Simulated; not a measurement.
For AlB$_{2}$ (P6/mmm), PBEsol, DFPT electron-phonon coupling, linearised Boltzmann equation gives a transport coupling λ_tr = 0.372 and a Drude plasma energy ħω_p = 8.38 eV along x (a = (3.00, 0.00, 0.00) Å; b = (-1.50, 2.60, 0.00) Å; c = (0.00, 0.00, 3.27) Å).

**Question.** Estimate the resistivity at 300 K from the high-temperature formula ρ = 2π λ_tr k_B T / (ħ ε₀ ω_p²), and say how the full Boltzmann solution compares.

**Answer.** The scattering rate is 1/τ = 2π λ_tr k_B T/ħ = 9.18e13 s⁻¹ and ω_p = 1.27e16 s⁻¹, so ρ ≈ 6.40 μΩ·cm. The Boltzmann solution gives 3.81 μΩ·cm, 0.60 times the estimate; it lies lower because k_BT is not large against the phonon energies and the solution lets the distribution adjust.

A metal at this level (no band gap). Only scattering by harmonic phonons is included (no impurities, grain boundaries, electron-electron scattering or thermal expansion). Spin-orbit coupling is left out. Halving the electron mesh (32x32x28) moves the resistivity by up to 1 % at 300 K, the coupling by up to 2 %. Smearing 0.20 eV; phonons on a 5x5x4 q mesh, which this run doesn't test.

Computed structure with no diffraction record at hand here (it may be known, metastable or hypothetical): AlB2 (P6/mmm).
